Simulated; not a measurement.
BaSnO3 under load (space group Cmmm), the program with PBEsol with spin-orbit coupling, rigid bands. Condition of this run: uniaxial stress along [110] of 1 GPa (compression positive) (the target of the relaxation). Band gap 0.88 eV, N_c = 1.72e18 cm⁻³ and N_v = 3.02e20 cm⁻³ at 300 K, conductivity masses along y (a = (4.12, -0.01, 0.00) Å; b = (-0.01, 4.12, 0.00) Å; c = (0.00, 0.00, 4.13) Å) of 0.172 mₑ (electrons) and 1.87 mₑ (holes). Take k_BT = 0.02585 eV.

Task: A film of it is 8 nm thick, with its normal along the direction named. Estimate the confinement energies in an infinite well.

Result: ħ²π²/(2m t²) = 0.376 eV·nm²/(m/mₑ × t²) gives 34.2 meV for electrons and 3.14 meV for holes, so the gap would widen to about 0.92 eV. Finite barriers and nonparabolic bands lower this, and with several valleys or bands the heaviest mass along the normal sets the lowest level, not this average.

Task: What built-in voltage has an abrupt junction with N_A = 1e17 and N_D = 1e17 cm⁻³, all dopants ionised?

Result: V_bi = E_g/e − (k_BT/e) ln(N_c N_v/(N_A N_D)) = 0.88 − 0.02585 × 10.86 = 0.60 V, for the computed gap.

Task: Find the intrinsic carrier density and the intrinsic Fermi level.

Result: n_i = √(N_c N_v) exp(−E_g/2k_BT) = 2.28e19 × exp(−17.02) = 9.2e11 cm⁻³. The level lies (k_BT/2) ln(N_v/N_c) = 67 meV from mid-gap (positive towards the conduction band). Each 0.1 eV added to the gap lowers n_i by a factor of 6.9.

Rigid bands with the computed gap; masses take one relaxation time for all states.
